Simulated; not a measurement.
Step 1 of the relaxation of Sn on the Ru site in hcp Ru, charge 0: positions (Å) and forces (eV/Å). Calculation: PBE, PAW (plane waves to 420 eV). 4×4×4 shifted k-points, no spin polarisation. The relaxation began from host sites. No random moves were made, so the site's symmetry is held.

```
48
Lattice="8.1642 0.0000 0.0000 0.0000 9.4272 0.0000 0.0000 0.0000 8.5861" Properties=species:S:1:pos:R:3:forces:R:3 pbc="T T T"
Sn     0.0000     1.5707     1.0733    0.0000    0.0115    0.0000
Ru     0.0000     3.1429     3.2198    0.0000    0.5167    1.1705
Ru     1.3607     0.7861     3.2198    0.4304   -0.2419    1.1808
Ru     1.3607     3.9275     1.0733    0.7539    0.8947    0.0000
Ru     0.0000     1.5707     5.3663    0.0000    0.0029    0.0000
Ru     0.0000     3.1429     7.5128    0.0000    0.5167   -1.1705
Ru     1.3607     0.7861     7.5128    0.4304   -0.2419   -1.1808
Ru     1.3607     3.9275     5.3663    0.0652    0.0048    0.0000
Ru     0.0000     6.2843     1.0733    0.0000    0.0723    0.0000
Ru     0.0000     7.8565     3.2198    0.0000    0.0298    0.0933
Ru     1.3607     5.4997     3.2198    0.0579    0.0028    0.0306
Ru     1.3607     8.6411     1.0733    0.4010   -1.1468    0.0000
Ru     0.0000     6.2843     5.3663    0.0000    0.0874    0.0000
Ru     0.0000     7.8565     7.5128    0.0000    0.0298   -0.0933
Ru     1.3607     5.4997     7.5128    0.0579    0.0028   -0.0306
Ru     1.3607     8.6411     5.3663   -0.0127   -0.0512    0.0000
Ru     2.7214     1.5707     1.0733    1.4574    0.1470    0.0000
Ru     2.7214     3.1429     3.2198   -0.0160    0.0424    0.1293
Ru     4.0821     0.7861     3.2198    0.0000   -0.0023   -0.0001
Ru     4.0821     3.9275     1.0733    0.0000    0.0274    0.0000
Ru     2.7214     1.5707     5.3663    0.0680    0.0099    0.0000
Ru     2.7214     3.1429     7.5128   -0.0160    0.0424   -0.1293
Ru     4.0821     0.7861     7.5128    0.0000   -0.0023    0.0001
Ru     4.0821     3.9275     5.3663    0.0000   -0.0714    0.0000
Ru     2.7214     6.2843     1.0733   -0.3351    0.0421    0.0000
Ru     2.7214     7.8565     3.2198    0.0097   -0.0611    0.0117
Ru     4.0821     5.4997     3.2198    0.0000   -0.0073    0.0594
Ru     4.0821     8.6411     1.0733    0.0000   -0.0466    0.0000
Ru     2.7214     6.2843     5.3663    0.0091    0.0105    0.0000
Ru     2.7214     7.8565     7.5128    0.0097   -0.0611   -0.0117
Ru     4.0821     5.4997     7.5128    0.0000   -0.0073   -0.0594
Ru     4.0821     8.6411     5.3663    0.0000    0.0521    0.0000
Ru     5.4428     1.5707     1.0733   -1.4574    0.1470    0.0000
Ru     5.4428     3.1429     3.2198    0.0160    0.0424    0.1293
Ru     6.8035     0.7861     3.2198   -0.4304   -0.2419    1.1808
Ru     6.8035     3.9275     1.0733   -0.7539    0.8947    0.0000
Ru     5.4428     1.5707     5.3663   -0.0680    0.0099    0.0000
Ru     5.4428     3.1429     7.5128    0.0160    0.0424   -0.1293
Ru     6.8035     0.7861     7.5128   -0.4304   -0.2419   -1.1808
Ru     6.8035     3.9275     5.3663   -0.0652    0.0048    0.0000
Ru     5.4428     6.2843     1.0733    0.3351    0.0421    0.0000
Ru     5.4428     7.8565     3.2198   -0.0097   -0.0611    0.0117
Ru     6.8035     5.4997     3.2198   -0.0579    0.0028    0.0306
Ru     6.8035     8.6411     1.0733   -0.4010   -1.1468    0.0000
Ru     5.4428     6.2843     5.3663   -0.0091    0.0105    0.0000
Ru     5.4428     7.8565     7.5128   -0.0097   -0.0611   -0.0117
Ru     6.8035     5.4997     7.5128   -0.0579    0.0028   -0.0306
Ru     6.8035     8.6411     5.3663    0.0127   -0.0512    0.0000
```

The cell's energy here lies 0.53 eV above the relaxed end, reached after 5 steps.
